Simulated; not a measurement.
Take Ge$_{2}$Sb$_{2}$Te$_{5}$ in the Kooi stacking, with Sb layers nearest the van der Waals gap (space group P-3m1, No. 164; a = 4.223 Å, c = 16.871 Å) as the base. Axes: x lies along a and z along c of the hexagonal cell.

The values are results of Kohn–Sham DFT with the PBEsol functional, run with PAW and 420 eV plane waves, scalar-relativistic without spin-orbit coupling, not measurements.

Before the change:

| Property | Value |
|---|---|
| Pressure | 0.00 GPa |

One thing is altered: biaxial strain +2.15 %, plane normal [001], relaxed out of plane (Cartesian); in-plane vectors clamped, the third vector and the atoms free.

### Question
Estimate the effect on the out-of-plane strain and pressure.

### Answer
The out-of-plane strain amounts to -2.10 %; the pressure (mean of the normal stresses, compression positive) goes from zero to -1.12 GPa.

Stability against distortions was not tested.
